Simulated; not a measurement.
Consider KTaO3 in the cubic perovskite structure (space group Pm-3m, No. 221; a = 4.024 Å). Axes: x, y, z lie along the cube axes.

Levels (PAW): PBE (420 eV, no SOC); r2SCAN (500 eV, no SOC).

Its gap is 2.16 eV with PBE and 2.56 eV with r2SCAN.

One thing is altered: tensor shear ε_xy = +3.60 % (engineering shear γ = 0.0720), atoms relaxed at fixed cell.

With PBE the gap becomes 1.98 eV.

Q: If the r2SCAN correction stayed the same, what would the r2SCAN gap be, and what does the r2SCAN run give?

A: A rigid correction of +0.40 eV gives 2.38 eV. The r2SCAN run gives 2.37 eV, so the two effects roughly add.

Single points use the geometry relaxed with PBE. With Ta present, leaving out spin-orbit coupling can change the band edges. The cells carry an imposed strain or load. No phonon test of stability was made.
